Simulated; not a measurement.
The (112) surface of diamond, 1 pair of surface atoms bonded, H on 5 of 6 dangling bonds, none on a one-bond C at depth 0.0 Å (bottom of the slab: built like the top, H on every dangling bond, free)

The numbers are results of PBE (plane waves to 420 eV, PAW), not measurements.

Set-up: 67 atoms, 11.6 Å thick at the start with caps and adatoms (thin: gaps and levels are the slab's own); mesh 5x4x1; 0.025 eV smearing; dipole correction on; 8 atoms held, the rest relaxed; no symmetry held; spin-polarised; orders that need a larger cell were not tried, no spin-orbit, no U. In PBE it lies 0.02 eV a 1x1 cell over the lowest computed structure of the same composition (1 pair of surface atoms bonded, H on 5 of 6 dangling bonds, none on a one-bond C at depth 0.7 Å).

* **energy released by relaxation** (whole cell, from a built start with the surface pairs already bonded and H in place): 2.13 eV
* **magnetic moment of the cell**: 1.00 μB
* **cost**: around 21 core-minutes (rough)
